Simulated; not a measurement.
```xyz
40
Lattice="4.2147 0.0000 0.0000 0.0000 4.2147 0.0000 0.0000 0.0000 62.4568" Properties=species:S:1:pos:R:3 pbc="T T T"
Ga     0.0000     0.0000     0.0556
As     2.1074     0.0000     1.4494
Ga     2.1074     2.1074     2.8408
As     0.0000     2.1074     4.2323
Ga     0.0000     0.0000     5.6237
As     2.1074     0.0000     7.0152
Ga     2.1074     2.1074     8.4089
As     0.0000     2.1074     9.7889
In     0.0000     0.0000    11.4044
As     2.1074     0.0000    13.0081
In     2.1074     2.1074    14.6125
As     0.0000     2.1074    16.2180
In     0.0000     0.0000    17.8224
As     2.1074     0.0000    19.4274
In     2.1074     2.1074    21.0313
As     0.0000     2.1074    22.6357
In     0.0000     0.0000    24.2391
As     2.1074     0.0000    25.8430
In     2.1074     2.1074    27.4460
As     0.0000     2.1074    29.0494
In     0.0000     0.0000    30.6522
As     2.1074     0.0000    32.2552
In     2.1074     2.1074    33.8579
As     0.0000     2.1074    35.4607
In     0.0000     0.0000    37.0635
As     2.1074     0.0000    38.6662
In     2.1074     2.1074    40.2692
As     0.0000     2.1074    41.8719
In     0.0000     0.0000    43.4753
As     2.1074     0.0000    45.0783
In     2.1074     2.1074    46.6822
As     0.0000     2.1074    48.2856
In     0.0000     0.0000    49.8901
As     2.1074     0.0000    51.4939
In     2.1074     2.1074    53.0990
As     0.0000     2.1074    54.7034
In     0.0000     0.0000    56.3088
As     2.1074     0.0000    57.9132
In     2.1074     2.1074    59.5170
As     0.0000     2.1074    61.1324
```

Levels used, each named beside its values: PBE (plane waves to 420 eV, PAW); HSE06 (plane waves to 420 eV, PAW); HSE06 with spin-orbit coupling (plane waves to 420 eV, PAW). Geometries and values that name no level are of the first. Values not marked SOC have no spin–orbit coupling; PBE gaps are too small against experiment. Its k-point mesh 7×7×1, Fermi–Dirac width 0.01 eV. HSE06 ran on meshes of its own (4×4×1, 5×5×4, 5×5×3, 4×4×3); its edges and gaps are taken over the mesh and over extra points off it, mostly where PBE has its edges.

### Question
This cell holds two materials in layers. Name them, and give its gap and band alignment.

### Answer
A (001) superlattice of 4 double layers of GaAs and 16 of InAs (both in the zinc blende type), in-plane lattice that of InP; the cell holds Ga4As20In16. Offsets are the edge of InAs less that of GaAs.
- strain of bulk GaAs held on this lattice, in plane and along the normal = +3.74 %, then -3.25 %
- strain of bulk InAs held on this lattice, in plane and along the normal = -3.66 %, then +3.74 %
- PBE gap of the superlattice over the mesh and listed points off it = under 0.05 eV, a closing that PBE's small gaps can cause
- HSE06 gap of the superlattice over the mesh and listed points off it = 0.24 eV
- HSE06+SOC gap of the superlattice over the mesh and listed points off it = 0.12 eV
- valence offset with the HSE06 line-up = 0.00 eV
- conduction offset with the HSE06 line-up = -0.20 eV
- valence offset (HSE06+SOC) = +0.07 eV
- conduction offset (HSE06+SOC) = -0.20 eV
- alignment (HSE06+SOC) = type I (straddling)
